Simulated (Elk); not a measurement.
Convergence tests of two settings on Lu (P-3m1, 2 atoms in the cell)

```
Lu
1.0
    1.74125    -3.01593     0.00000
    1.74125     3.01593     0.00000
    0.00000     0.00000     5.52225
Lu
2
Direct
  0.33333   0.66667   0.25905
  0.66667   0.33333   0.75000
```

Base method: PBE, all-electron FP-LAPW, Elk's shipped species files, LAPW+lo basis (Elk).

Base settings: xctype = 20; rgkmax = 7.5; stype = 3; swidth = 0.00367493 Ha; ngridk = 4 4 2; gmaxvr = 16 1/bohr; nxoapwlo = 1.

**The setting gmaxvr**

The mesh stays at the base's, so the ladder's end is converged at best in this setting alone.

Only quantities that move along the ladder and can be compared are tabulated.

```tsv
gmaxvr	free energy less the last step's (meV/atom)
8 1/bohr	2.18
10 1/bohr	1.87
12 1/bohr	1.60
14 1/bohr	1.14
16 1/bohr	0.93
20 1/bohr	0.41
24 1/bohr	0.00
```

Coarsest gmaxvr that holds the free energy within 0.5 meV/atom: not settled: the last two steps still differ by 0.41 meV/atom, over half the tolerance, so the ladder does not show it.

**The setting lmaxo**

The mesh stays at the base's, so the ladder's end is converged at best in this setting alone.

Only quantities that move along the ladder and can be compared are tabulated.

```csv
lmaxo,free energy less the last step's (meV/atom)
3,0.96
4,0.43
5,0.10
7,0.12
8,0.00
```

Coarsest lmaxo that holds the free energy within 0.5 meV/atom of the last step, with all finer ones: 4; the step before is off by 0.96 meV/atom.

On the base run: the starting cell has typed, rounded lattice constants, without a prior relaxation at this level. Its lattice was rescaled by up to half a per cent. One atom was moved a little off its site on purpose. Values depend on the basis (sphere radii, cutoffs, local orbitals), which need not be converged. Without a gap this mesh is coarse (it stands for a supercell whose shortest vector is 11 Å).
